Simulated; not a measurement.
Band offset of BeTe/MgSe (001) on BeTe by the potential line-up, from a (001) superlattice of 6 double layers of BeTe and 6 of MgSe (both in the zinc blende type), in-plane lattice that of BeTe; the last plane of MgSe is replaced by that of BeTe, so both interfaces are alike; the cell holds Be6Te7Mg6Se5 (MgSe held in this type, which need not be the stable form). Offsets are the edge of MgSe less that of BeTe.

Methods: PBE (plane waves to 420 eV, PAW); HSE06 (plane waves to 420 eV, PAW); HSE06 with spin-orbit coupling (plane waves to 420 eV, PAW). Geometries and values that name no level are of the first. Values not marked SOC have no spin–orbit coupling. Its k-point mesh 6×6×1, Fermi–Dirac width 0.01 eV. HSE06 ran on meshes of its own (4×4×1, 5×5×4, 5×5×3); its edges and gaps are taken over the mesh and over extra points off it, mostly where PBE has its edges.

```
quantity (eV)                                         BeTe   MgSe
---------------------------------------------------  -----  -----
valence edge over the bulk's mean potential (HSE06)  0.481  0.060
conduction edge over the same (HSE06)                3.182  3.528
```

The edges of MgSe are those of the bulk strained in the plane to BeTe and relaxed along [001]. In the superlattice the mean electrostatic potential energy in MgSe lies -1.185 eV against that in BeTe (PBE).

Problem. Work out the offsets (HSE06 edges on the PBE line-up, without spin–orbit coupling) and the type of alignment.

Solution. Valence: 0.060 − (0.481) + (-1.185) = -1.606 eV. Conduction: 3.528 − (3.182) + (-1.185) = -0.839 eV. The junction is type II (staggered).
